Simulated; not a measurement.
Start of a relaxation of Zr-slab on MoSSe (a run towards one local minimum of the spacing) (MoSSe trigonal-prismatic (1H); facing atoms over hollows or bridges; layers strained to one cell):

```xyz
7
Lattice="3.2171 0.0000 0.0000 -1.6086 2.7861 0.0000 0.0000 0.0000 31.8300" Properties=species:S:1:pos:R:3 pbc="T T T"
S      1.6086     0.9287     9.0000
Mo     0.0000     1.8574    10.5300
Se     1.6086     0.9287    12.2500
Zr     0.0000     1.8574    15.1500
Zr     1.6086     0.9287    17.7100
Zr     0.0000     1.8574    20.2700
Zr     1.6086     0.9287    22.8300
```

The numbers are results of PBE+D3(BJ) (plane waves to 420 eV, PAW), not measurements. No spin–orbit coupling; the runs are not spin-polarised. Its k-point mesh 15×15×1, Fermi–Dirac width 0.05 eV. A dipole correction is on.

Held fixed: the whole cell; x and y of atoms 6, 7 are held; free forces relaxed under 0.012 eV/Å.

### Question
What does it relax into, and how much energy is released?

### Answer
The energy falls by 0.633 eV, and the end has space group P3m1, which the start had and the run cannot lower; the largest move of an atom within the cell is 0.558 Å (Se3).

```xyz
7
Lattice="3.2171 0.0000 0.0000 -1.6086 2.7861 0.0000 0.0000 0.0000 31.8300" Properties=species:S:1:pos:R:3 pbc="T T T"
S      1.6086     0.9287     9.4839
Mo     0.0000     1.8574    11.0082
Se     1.6086     0.9287    12.8082
Zr     0.0000     1.8574    14.8426
Zr     1.6086     0.9287    17.3226
Zr     0.0000     1.8574    19.9315
Zr     1.6086     0.9287    22.3431
```
